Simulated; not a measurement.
Base system: Sn in the diamond structure (space group Fd-3m, No. 227; a = 6.5688 Å).

The other end (x = 1) is Si in the diamond structure (space group Fd-3m, No. 227): 20.17 Å³/atom, gap 0.78 eV.

Calculations: r2SCAN (plane waves to 500 eV, PAW, no spin-orbit coupling), earlier PAW set.

For the base:

| Quantity | Value |
|---|---|
| Band gap | zero |

Perturbation: a fraction x = 0.75 of the Sn sites is given to Si, ordered in a cell of 4 atoms (starting symmetry P-4m2) and fully relaxed.

Starting cell:

```xyz
4
Lattice="0.0000 -2.8839 -2.8839 0.0000 -2.8839 2.8839 -5.7677 0.0000 0.0000" Properties=species:S:1:pos:R:3 pbc="T T T"
Si    -2.8839    -5.7677     0.0000
Sn    -5.7677    -2.8839     0.0000
Si    -1.4419    -1.4419    -1.4419
Si    -4.3258    -4.3258    -1.4419
```

### Question
Estimate the effect on the band gap.

### Answer
The band gap changes from zero to 0.39 eV.

### Question
What does the calculation give for the gap character after the change?

### Answer
The gap character (in this cell's own zone, which can be folded) comes out as indirect, Γ → M.

### Question
What happens to the valence-band top at Γ?

### Answer
The valence-band top at Γ (three highest levels, from the VBM) comes out as 0.00, 0.00, -0.32 eV.

Each cell is one ordered arrangement of few atoms, which overstates ordering effects compared with a random alloy. No phonon test of stability was made. Labels are those of the standard path for the cell's own space group.

The program is a code for electronic structure.
